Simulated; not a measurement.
diamond: the defect H interstitial started at a bond centre

The numbers are results of PBE, PAW (plane waves to 420 eV), not measurements. A 2×2×2 supercell of 64 sites was used; the energies come from a 2×2×2 shifted sampling of its zone. Site at the start: bond centre of C and C, 1.55 Å. Charged cells carry a point-charge image correction with potential alignment at far atoms. Dielectric constants: PBE linear response of the host. Host gap at this level: 4.13 eV. Finite-size and sampling errors can reach tenths of an eV here. The semilocal functional narrows the gap, so deep levels can fall outside it. Spin–orbit coupling is left out. Each state is the lowest found from its start.

Formation energies E_f are given with the Fermi level at the valence-band maximum. Chemical conditions: impurity bounded by its compound with the host (Δμ(H) = -0.35 eV, bounded by CH4 molecule; only phases computed here count, gases as isolated molecules at 0 K). Reference phases: H: H2 molecule in a box.

The name describes the start; the neighbours show where the added atom ended.

| charge | moment (μB) | point group | largest move off a lattice site (Å) | neighbours of the added atom at the end (Å) | image correction with alignment (eV) | E_f, impurity bounded by its compound with the host (eV) |
|---|---|---|---|---|---|---|
| +1 | not spin-polarised | near C2 | 0.24 | C 1.15, C 1.15, C 1.71, C 1.74 | 0.47 | 4.23 |
| 0 | 1.0 | D3d | 0.36 | C 1.13, C 1.13 | 0.00 | 5.31 |
| −1 | not spin-polarised | D3d | 0.39 | C 1.16, C 1.16 | 0.37 | 8.50 |

Point groups are those of the whole cell at tolerances of 0.03 and 0.1 Å ("near" where only the looser one holds); none is given for unsettled states.

No other site or start that was run ended lower by more than 0.1 eV.

Transition levels above the valence-band maximum: ε(+1/0) = 1.08 eV; ε(0/−1) = 3.19 eV. On the lower envelope of the bound states, inside the gap: (+1/0) at 1.08 eV; (0/−1) at 3.19 eV.

Flagged in the runs: a doubtful potential alignment, a strain field that reaches the edge of the cell.
